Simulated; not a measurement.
AlP (wurtzite, the less common polytype), cut as (10-10) film, 2 layers, bare; geometry relaxed with PBE. The relaxation kept the symmetry of its start, so a lower minimum of less symmetry isn't excluded. The in-plane lattice is held at the bulk value. The smallest surface cell admits no reconstruction. With PBE the gap on the k-mesh of the run is 1.88 eV. k-points: Γ-centred 7×4×1 mesh; occupations: Fermi-Dirac, 0.020 eV; spin polarisation not allowed. Scalar-relativistic, no spin-orbit coupling.

Question: What gap does HSE06 run with an electronic-structure code give on the same geometry and mesh?

Answer: 2.57 eV, wider by 0.69 eV.
